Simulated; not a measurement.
Polytypes of GaN

Each stacking of close-packed layers was relaxed in full (another structure type may lie lower); h and c name layers with hexagonal and cubic neighbours, and n counts the layers along c. The k-point meshes leave errors of the order of half a meV per atom in these differences.

Levels used, each named beside its values: PBE (plane waves to 420 eV, PAW); HSE06 (plane waves to 420 eV, PAW). Geometries and values that name no level are of the first. Scalar-relativistic, without spin–orbit coupling; PBE gaps are too small against experiment. HSE06 ran on meshes of its own (6×6×6, 6×6×3); its edges and gaps are taken over the mesh and over extra points off it, mostly where PBE has its edges.

```tsv
polytype (h, c layers)	hexagonality (%)	space group	a (Å)	c/(n a)	E − E(3C), PBE (meV/atom)	PBE gap (eV)	HSE06 gap (eV)
3C (c)	0	F-43m	3.216	0.8165	0.0	1.54	2.76
8H (hccchccc)	25	P6_3mc	3.217	0.8161	-1.4	–	–
6H (hcchcc)	33	P6_3mc	3.217	0.8159	-1.9	1.59	–
7H (hcchhch)	57	P3m1	3.217	0.8155	-3.1	–	–
10H (hcchhhchhc)	60	P3m1	3.217	0.8154	-3.3	–	–
24R (hcchhhhh)	75	R3m	3.218	0.8151	-4.0	–	–
2H (hh)	100	P6_3mc	3.218	0.8146	-5.3	1.71	2.94
```
